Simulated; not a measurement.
Take ZnTe in the zinc blende structure (space group F-43m, No. 216; a = 6.1792 Å) as the base. Axes: x, y, z lie along the cube axes.

Calculations: PBE (PAW, spin-orbit coupling left out), earlier PAW set.

Strains are applied to the cell and any free atomic positions relax; under biaxial strain the out-of-plane vector relaxes too.

One change was made to it. Results:

```tsv
quantity	base	after
valley order (the lowest conduction-band minima on the path, energy above the VBM, named in the base's zone)	Γ 1.07 eV; L along ⟨111⟩ 1.73 eV; a point along ⟨100⟩, about 0.9 Å⁻¹ from Γ 2.28 eV	Γ 0.91 eV; L along [111] 1.49 eV; L along [1-1-1] 1.69 eV; a point along [001], about 0.9 Å⁻¹ from Γ 2.21 eV
electron mass (principal values)	0.077 mₑ (at Γ)	0.073 mₑ (at Γ)
energy relative to the base (free energy F)	0 meV/atom	+3.0 meV/atom
```

Name the change that was made.
A) uniaxial strain ε_yy = +1.59 %
B) biaxial strain +1.35 %, plane normal [111], relaxed out of plane
C) biaxial strain −0.34 %, plane normal [001], relaxed out of plane

B, biaxial strain +1.35 %, plane normal [111], relaxed out of plane. For comparison, the valley order in the other runs: uniaxial strain ε_yy = +1.59 % gives Γ 0.98 eV; L along [1-1-1] 1.69 eV; a point along [001], about 0.9 Å⁻¹ from Γ 2.24 eV; a point along [010], about 0.9 Å⁻¹ from Γ 2.36 eV; biaxial strain −0.34 %, plane normal [001], relaxed out of plane gives Γ 1.08 eV; L along [111] 1.73 eV; a point along [010], about 0.9 Å⁻¹ from Γ 2.25 eV; a point along [001], about 0.9 Å⁻¹ from Γ 2.30 eV.

With Te present, leaving out spin-orbit coupling can change the band edges. The levels and masses belong to the bands next to the band gap. Effective masses come from finite differences of ±0.01 Å⁻¹. One number stands for values within 4 % of each other. Whether these cells are dynamically stable was not tested.
